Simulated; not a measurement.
# O on the 1x1 (101) surface of tetragonal ZrO2 (a metastable polymorph) (cut with top plane O), one in a 2x1 cell, started at the site 'top O #2'

Host crystal: tetragonal ZrO2, with a band gap (PBE, scalar-relativistic without spin-orbit coupling).

Level of theory: HSE06, at the PBE geometry and the start's symmetry (plane waves to 420 eV, PAW).

Model: 37-atom slab, 7.6 Å thick at the start under the adsorbate (thin: gaps and levels are the slab's own), 2x3x1 mesh, Fermi-Dirac 0.01 eV, dipole correction, single point; on the structure that PBE left under its start's symmetry; spin-polarised, no spin-orbit, no U, no dispersion correction. The starting moment vanished. The program's check for a lower electronic state was not made. It is one chosen start, not shown to be the lowest state of the adsorbate.

```
Property                                                                                                                                                                  Result
---------------------------------------------------------------------------------------------------------------  ---------------------------------------------------------------
energy of the end state, in which the adsorbate paired with a surface O atom, against ½ O2(g) at the same level                                                          0.29 eV
change of the step from the bottom to the top vacuum level, against the clean slab                                                                                       0.71 eV
height of the binding atom over the mean of the host atoms within 0.3 Å of the top one                                                                                1.520 bohr
magnetic moment of the cell                                                                                                                                              0.00 μB
note                                                                                                             in the relaxation the adsorbate left its starting site by 1.1 Å
```

A negative adsorption energy means that the adsorbate is more stable on the surface than in its reference.
